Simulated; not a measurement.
**PBE against r2SCAN: Na, x(K) = 0.667, 3 atoms, P-3m1**

The parent structure is Na in the bcc (W type) structure (space group Im-3m, No. 229; a = 4.1965 Å).

(Cell as relaxed with PBE.)

Levels (PAW): PBE (420 eV, without spin-orbit coupling); r2SCAN (500 eV, no spin-orbit coupling).

Each level relaxes its own structure.

| base | PBE | r2SCAN |
|---|---|---|
| volume per atom | 36.95 Å³ | 37.63 Å³ |
| lattice parameter a | 4.197 Å | 4.222 Å |
| band gap | zero | zero |

Now apply this change: a fraction x = 0.667 of the Na sites is given to K, ordered in a cell of 3 atoms (starting symmetry P-3m1) and fully relaxed.

```csv
quantity,PBE,r2SCAN
shortest interatomic distance,4.212 Å,…
mixing energy (to 0.01 eV only: unlike meshes or grids),+0.03 eV/atom,…
deviation of the volume from the linear (Vegard-type) interpolation,-2.0 %,…
```

**Question.** What does r2SCAN give?

**Answer.** 
- shortest interatomic distance, r2SCAN: 4.272 Å
- mixing energy (to 0.01 eV only: unlike meshes or grids), r2SCAN: +0.03 eV/atom
- deviation of the volume from the linear (Vegard-type) interpolation, r2SCAN: -2.9 %

PBE's shortest interatomic distance lies 0.060 Å below r2SCAN's (1.4 %); PBE's deviation of the volume from the linear lies 0.85 % above r2SCAN's; the two agree on the mixing energy. Neither level is exact; r2SCAN is the comparison here, not a measurement.

These are small ordered cells, not random alloys; other orderings at the same x differ. No phonon test of stability was made.
